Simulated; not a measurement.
LaNbO4 (I4₁/a, No. 88, 12 atoms in the cell; start mp-5295; a measured phase of this formula has another space group) was calculated with PBEsol+SOC (plane waves, PAW).

Numerical settings: plane-wave cutoff 520 eV, 8×8×8 k mesh, Fermi–Dirac smearing 0.01 eV, PAW data made under PBE.

Cell (relaxed with PBEsol):

LaNbO4 has the tetragonal space group I4₁/a, origin choice 1 (No. 88), Pearson symbol tI24. Conventional cell: a = 5.3699 Å, b = 5.3699 Å, c = 11.4993 Å, α = 90.00°, β = 90.00°, γ = 90.00°. La on 4a sees 8 O at 2.482–2.488 Å. Nb on 4b has 4 O at 1.867 Å (tetrahedral). O on 16f is coordinated by 1 Nb at 1.867 Å and 2 La at 2.482–2.488 Å (trigonal planar). (Neighbours: up to the widest gap in distance over summed covalent radii, below 1.35, at either atom; cation-cation and far metal-metal contacts left out.)
(The calculation used a cell of 12 atoms; values per cell refer to that cell.)

Task: Give the computed band gap, smallest direct gap on the k points sampled and direct gap at Γ.

Result: 
band gap: 4.14 eV (indirect)
smallest direct gap on the k points sampled: 4.25 eV
direct gap at Γ: 4.51 eV

Computed values are for the static lattice.

A start named mp-… is a Materials Project structure, which need not be a measured phase.

The program is a quantum-chemistry and plane-wave code.
